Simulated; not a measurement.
By hand: formation energy of the neutral V_Si in SiC (4H, P6₃mc)

We look at the formation energy of the neutral V_Si in SiC (4H, P6₃mc). Reaction: 36 SiC (4H) → cell A + Si (diamond).

A: a supercell of 72 sites of SiC (4H, P6₃mc) with one empty Si site amid 4 C; net moment with PBE: 0.2 μB a cell. This is no clean spin state: an isolated neutral vacancy has an even number of electrons and so a whole, even moment (singlet or triplet). The energy below belongs to this fractional state, and a triplet may lie lower.

The program with PAW potentials; structures come from PBE relaxations, nuclei static, no net charge. The program runs with its default PAW set. Larger cells are relaxed from a start prepared with the learned potential CHGNet, on a coarser mesh till forces fall under 0.03 eV/Å, which some starts already meet. A dispersion term (D3(BJ), or D4 for r2SCAN) was computed beside these levels and is taken off wherever the name lacks it. Spin states are those reached from the starting moments, not proven ground states. Mesh and cell size may move defect energies by 0.1 eV or more. The value holds for the reservoirs listed; other chemical potentials shift it.

Total energies of the cells in eV, at zero smearing width. They compare only within one column; the weights balance every element.

| cell | atoms | weight | PBE |
|---|---|---|---|
| A: SiC:V_Si | 71 | +1 | -31294.48664 |
| Si (diamond) | 2 | +1/2 | -1271.61962 |
| SiC (4H) | 72 | −1 | -31937.80589 |

PBE: (-31294.48664) + 1/2 × (-1271.61962) − (-31937.80589) = 7.509 eV.
